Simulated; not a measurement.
Structures of equal composition on the (111)A surface of zinc-blende InP (In plane on top): 2x2 O adatom at H3; 2x2 O adatom at T4. The slabs share one bottom face, and each structure is named by its start. These are constructed structures in small cells; real faces may alloy, dewet or reconstruct in larger ones, and not all known structures of the face are among them. Slabs of about 15 Å, Fermi-Dirac smearing of 0.025 eV. Bottom of the slabs: H caps. Relaxed from the named starts with such symmetry as they have, on meshes of like density; energies extrapolated to zero smearing; spin only where a row says so; no spin-orbit coupling, no U. Brackets mark spin-polarised runs, whose order is one that fits the cell.

These are PBE (plane waves to 420 eV, PAW) values and carry that method's errors.

Problem. Order them by energy per 1x1 cell (lowest first) at the level PBE.

Solution. 2x2 O adatom at T4 (0.000 eV [spin start, no net moment], no gap on the mesh), 2x2 O adatom at H3 (0.049 eV [spin, 0.9 μB a cell], no gap on the mesh)
